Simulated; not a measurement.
TeO2: response to strain

The reference is TeO2 (space group P4_12_12, No. 92, within 0.01 Å; relaxed from an orthorhombic P2_12_12_1 start).

```
TeO2
1.0
    4.99641     0.00000     0.00000
    0.00000     4.99926     0.00000
    0.00000     0.00000     7.65343
Te O
4 8
Direct
  0.71536   0.53466   0.37502
  0.78464   0.46534   0.87502
  0.21536   0.96534   0.62498
  0.28464   0.03466   0.12498
  0.50578   0.14576   0.93530
  0.99422   0.85424   0.43530
  0.00578   0.35424   0.06470
  0.49422   0.64576   0.56470
  0.39608   0.25532   0.31476
  0.10392   0.74468   0.81476
  0.89608   0.24468   0.68524
  0.60392   0.75532   0.18524
```

Cartesian axes are those of the cell as printed.

Strains are applied to the cell and any free atomic positions relax; under biaxial strain the out-of-plane vector relaxes too.

Levels (PAW, earlier PAW set): PBE (420 eV, no spin-orbit coupling); r2SCAN (500 eV, no SOC).

The base cell above is that of PBE; each level relaxes its own structures.

```json
[
 {"case": "biaxial strain +1.41 %, plane normal [001], relaxed out of plane", "smallest direct gap, PBE": "2.91 eV", "smallest direct gap, r2SCAN": "3.52 eV"},
 {"case": "isotropic strain +2.17 %", "smallest direct gap, PBE": "2.87 eV", "smallest direct gap, r2SCAN": "3.47 eV"},
 {"case": "uniaxial strain ε_yy = +2.56 %", "smallest direct gap, PBE": "2.92 eV", "smallest direct gap, r2SCAN": "3.51 eV"},
 {"case": "uniaxial strain ε_zz = +0.71 %", "smallest direct gap, PBE": "2.96 eV", "smallest direct gap, r2SCAN": "3.56 eV"},
 {"case": "tensor shear ε_xz = −1.53 %", "smallest direct gap, PBE": "2.95 eV", "smallest direct gap, r2SCAN": "3.56 eV"},
 {"case": "strain tensor (xx, yy, zz, yz, xz, xy) = (+1.63, +0.44, −0.60, −0.17, +0.07, −0.89) %", "smallest direct gap, PBE": "2.80 eV", "smallest direct gap, r2SCAN": "3.41 eV"}
]
```

PBE lies below r2SCAN in every row, by about 0.6 eV. Near ties aside, they put the cases in the same order.

Spin-orbit coupling, missing from the scalar runs, can matter with Te. Gaps are read on the SCF mesh and a high-symmetry path. Stability against distortions was not tested.
